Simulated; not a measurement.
The parent structure is ZnSe in the zinc blende structure (space group F-43m, No. 216; a = 5.665 Å). Axes: x, y, z lie along the cube axes.

Structures relaxed with r2SCAN, scalar-relativistic without spin-orbit coupling.

Base:

Simulated powder pattern, Co Kα, λ = 1.79026 Å (kinematic, ideal powder, no thermal factors, no anomalous dispersion; the 14 strongest lines at most, above 2 %, up to 2θ = 90°):

| 2θ (°) | I/Imax (%) | hkl |
|---|---|---|
| 31.76 | 100 | (111) |
| 53.09 | 71 | (220) |
| 63.20 | 42 | (311) |
| 78.39 | 11 | (400) |
| 87.05 | 18 | (331) |

It is then changed as follows: compressive biaxial strain of 1.58 % in the plane normal to [001], as in epitaxy on a mismatched substrate; the out-of-plane cell vector and the atoms relax.

Task: Predict the new powder pattern.

Result: 
Simulated powder pattern, Co Kα, λ = 1.79026 Å (kinematic, ideal powder, no thermal factors, no anomalous dispersion; the 14 strongest lines at most, above 2 %, up to 2θ = 90°):

```tsv
2θ (°)	I/Imax (%)	hkl
31.92	100	(111)
53.04	48	(220)
54.01	23	(202)
62.39	15	(131)
64.12	27	(311)
76.74	4.1	(040)
79.90	7.4	(400)
87.07	12	(331)
88.62	5.9	(313)
```

The indices refer to the base's conventional cell, but in the new pattern they are written in the order in-plane, out-of-plane, in-plane: the second index belongs to the strain normal z, the first and third to x and y; one index is shown for lines that coincide. The space group is now I-4m2 (No. 119).

Stability against distortions was not tested.
